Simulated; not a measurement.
```
CELL_PARAMETERS angstrom
      2.78446     0.00000     0.00000
     -1.39223     2.41141     0.00000
      0.00000     0.00000    16.04873
ATOMIC_POSITIONS crystal
  Pd 0.00000 0.00000 0.00057
  Pd 0.66667 0.33333 0.14334
  Pd 0.33333 0.66667 0.28523
  Pd 0.00000 0.00000 0.42800
  Pd 0.33333 0.66667 0.57162
  Pd 0.00000 0.00000 0.71429
  Pd 0.66667 0.33333 0.85695
```

Method: PBE (plane waves to 420 eV, PAW). No spin–orbit coupling. Its k-point mesh 27×27×7, Fermi–Dirac width 0.1 eV.

Q: Which polytype is this, and how does it compare with the cubic form?

A: Pd 7H (hcchhch), stacking ACBABAC, hexagonality 57 %, space group P-3m1 (a stacking that need not occur in nature); +17 meV/atom against 3C, layer spacing over a = 0.8234 (ideal 0.8165).
